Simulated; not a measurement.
**Equilibrium volume per atom of SiC (P6₃mc, No. 186, 12 atoms in the cell; start mp-7631) at several levels of theory**

No measured value is used here.

| level (code) | value (Å³/atom) |
|---|---|
| LDA | [?] |
| PBE | [?] |
| PBEsol | 10.33 |
| PBE-D3(BJ) | 10.28 |
| PBE-D4 | 10.30 |
| r²SCAN | 10.33 |
| r²SCAN-D4 | 10.26 |
| r²SCAN+rVV10 | 10.30 |

Complete the blanks.


- LDA, value (Å³/atom): 10.14
- PBE, value (Å³/atom): 10.50

LDA, PBE, PBEsol, PBE-D3(BJ), PBE-D4, r²SCAN, r²SCAN-D4, r²SCAN+rVV10: the relaxation could not lower the start's symmetry, so the cell can be a saddle point above a distorted one. The program's density-functional and Hartree–Fock values are scalar-relativistic unless marked +SOC, with PAW data made under PBE.

A start named mp-… is a Materials Project structure, which need not be a measured phase.
